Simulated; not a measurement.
```xyz
108
Lattice="8.6484 -0.0008 -0.0911 -0.0005 8.6481 -0.1143 -0.8387 -2.9361 25.4665" Properties=species:S:1:pos:R:3 pbc="T T T"
Si     6.6518     4.7653     1.9861
Si     3.5318     6.4115     1.7947
Si     4.6927     1.4492     1.7210
Si     1.5013     3.1680     1.6947
Si    -0.0853    -0.4388     1.6033
P      5.5102     6.0387     0.4259
P      3.1482     8.1161     0.1218
P      3.3553     3.7968     0.3476
P     -0.8955     3.7212     0.3936
P      6.6091     0.5619     0.9671
Si     7.6163     2.2289     4.3800
Si     4.0709     4.0245     4.5875
Si     5.9251     7.4658     4.4082
Si     2.3905     0.5255     4.5361
Si     0.6982     5.7445     4.5484
Si     5.6779     3.0341     3.2171
Si     2.3686     4.8359     3.1570
Si     4.1587    -0.3308     3.2043
Si     0.7057     1.3192     3.0473
Si     7.6986     6.6323     3.0330
Si     6.7729     4.8864     7.1808
Si     3.3286     6.6387     7.2173
Si     5.0501     1.4563     7.2169
Si     1.5321     3.1689     7.2770
Si    -0.1613    -0.3053     7.3373
Si     5.0372     5.7708     5.8350
Si     1.5713     7.4908     5.8703
Si     3.2486     2.2670     5.9167
Si    -0.1912     3.9887     5.8610
Si     6.7873     0.5627     5.8577
Si     7.6093     2.3113     9.9594
Si     4.2039     4.0799     9.9965
Si     5.9593    -1.0928    10.0079
Si     2.4716     0.6078     9.9190
Si     0.7519     5.8140    10.0277
Si     5.8988     3.1979     8.5871
Si     2.4506     4.9173     8.6216
Si     4.2302    -0.2522     8.6199
Si     0.6767     1.4514     8.6583
Si     7.6598     6.6222     8.5354
Si     6.7987     5.0016    12.5378
Si     3.3573     6.9080    12.7697
Si     4.9058     1.2355    12.7362
Si     1.6505     3.0876    12.7068
Si     0.0566    -0.0086    12.8350
Si     5.0178     5.9226    11.3008
Si     1.6575    -1.0111    11.4050
Si     3.3361     2.2838    11.2982
Si    -0.0995     4.0204    11.3667
Si     6.8110     0.6115    11.4332
P      6.8250     2.6630    15.3243
P      4.4602     4.9712    15.1446
P      6.7036    -1.3122    15.3885
P      2.3350    -1.3150    15.2936
P      0.3180     4.9197    15.2718
Si     5.4840     3.3656    13.7065
Si     2.4363     4.9851    13.8131
Si     4.4549     0.8200    15.0849
Si     1.0854     1.5452    14.4095
Si     8.1222     6.6132    13.7004
Mo     4.5811     5.1006    18.0935
Mo     0.2520     5.0723    18.1275
Mo     2.4283     2.9274    18.1487
Mo     4.5497     0.7406    18.1510
Mo     6.7344     2.9329    18.1115
Mo     0.2552     0.7303    18.2145
Mo     2.4147    -1.4113    18.1880
Mo     6.7233    -1.4477    18.1633
Mo     4.5871     2.9344    16.5029
Mo     0.2522     2.8403    16.5476
Mo     2.3765     0.7685    16.5098
Mo     4.5283    -1.4566    16.3978
Mo     6.6577     0.7078    16.6175
Mo     0.2371    -1.4936    16.5651
Mo     2.4137     5.0968    16.4090
Mo     6.7091     5.0287    16.3603
Mo     4.6052     5.1227    21.2799
Mo     0.2815     5.1146    21.3178
Mo     2.4350     2.9514    21.3457
Mo     4.6008     0.7865    21.3422
Mo     6.7728     2.9466    21.2709
Mo     0.2930     0.7809    21.3973
Mo     2.4348    -1.3753    21.4049
Mo     6.7665    -1.3770    21.3335
Mo     4.5842     2.9299    19.7548
Mo     0.2727     2.9236    19.8025
Mo     2.4248     0.7723    19.8033
Mo     4.5800    -1.3841    19.8059
Mo     6.7552     0.7635    19.7614
Mo     0.2694    -1.3940    19.8598
Mo     2.4311     5.0942    19.7373
Mo     6.7552     5.0916    19.6792
Mo     4.6430     5.1086    24.5106
Mo     0.1563     5.1180    24.5360
Mo     2.5376     2.9846    24.6449
Mo     4.6685     0.9017    24.6505
Mo     6.8362     2.9777    24.5017
Mo     0.3260     0.7858    24.6553
Mo     2.5991    -1.3194    24.8004
Mo     6.7645    -1.3159    24.5315
Mo     4.6304     2.9647    22.9422
Mo     0.2994     2.9685    23.0109
Mo     2.4752     0.8109    23.0013
Mo     4.6054    -1.3339    23.0349
Mo     6.7809     0.8167    22.9246
Mo     0.3153    -1.3526    23.0824
Mo     2.4416     5.1445    22.9240
Mo     6.7733     5.1243    22.8427
```

The first 60 atoms are the substrate (Si), the rest the film (Mo).

The numbers are results of PBE (plane waves to 420 eV, PAW), not measurements. No spin–orbit coupling; the runs are not spin-polarised; PBE gaps are too small against experiment. Its k-point mesh 3×3×1, Fermi–Dirac width 0.05 eV.

### Question
Describe the bonding at the interfaces and give the barriers.

### Answer
A periodic stack without vacuum, bcc Mo (0 0 1) on silicon (0 0 1), P on 5 of 5 substrate sites at each interface (film strained to the substrate, started from cuts of the bulks and a machine-learned relaxation): substrate slab Si50P10, film Mo48, surface cells [[-3, -1], [-1, -2]] and [[-2, 2], [-2, -2]], film strained by -3.3 and -3.3 %, outermost planes Si/Si and Mo/Mo as cut, before P replaced the outermost Si.
| Property | Value |
|---|---|
| interface area | 74.8 Å² |
| period | 25.42 Å |
| gaps between the outermost planes at the two interfaces | 0.98 and 0.87 Å |
| Mo–P contacts across the interfaces within 1.22 times the sum of covalent radii | 47, mean 2.53 Å |
| Mo–Si contacts across the interfaces within 1.22 times the sum of covalent radii | 15, mean 2.72 Å |
| hole barrier (PBE) | 0.18 eV |
| electron barrier (PBE) | 0.43 eV |
